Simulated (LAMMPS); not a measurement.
Segregation of Ni to boundaries in Cu (fcc) at 0 K.

Method: classical force field (static), pair style eam/alloy, file CuNi.eam.alloy, run in LAMMPS.

```
boundary                         strongest binding  binding sites  boundary energy
-------------------------------  -----------------  -------------  ---------------
Σ11 symmetric tilt [1-10] (332)           -0.01 eV            0 %       0.719 J/m²
Σ17 symmetric tilt [001] (410)             0.00 eV            0 %       0.902 J/m²
Σ17 symmetric tilt [1-10] (223)           -0.01 eV            0 %       0.642 J/m²
Σ21 symmetric tilt [111] (4-51)            0.00 eV            0 %       0.776 J/m²
Σ27 symmetric tilt [1-10] (552)            0.01 eV            0 %       0.850 J/m²
Σ3 symmetric tilt [1-10] (112)            -0.01 eV            0 %       0.608 J/m²
Σ37 symmetric tilt [001] (610)             0.00 eV            0 %       0.828 J/m²
Σ39 symmetric tilt [111] (5-72)            0.00 eV            0 %       0.882 J/m²
Σ51 symmetric tilt [1-10] (772)            0.00 eV            0 %       0.852 J/m²
Σ65 symmetric tilt [001] (810)             0.00 eV            0 %       0.748 J/m²
Σ89 symmetric tilt [001] (850)            -0.02 eV            0 %       0.823 J/m²
```
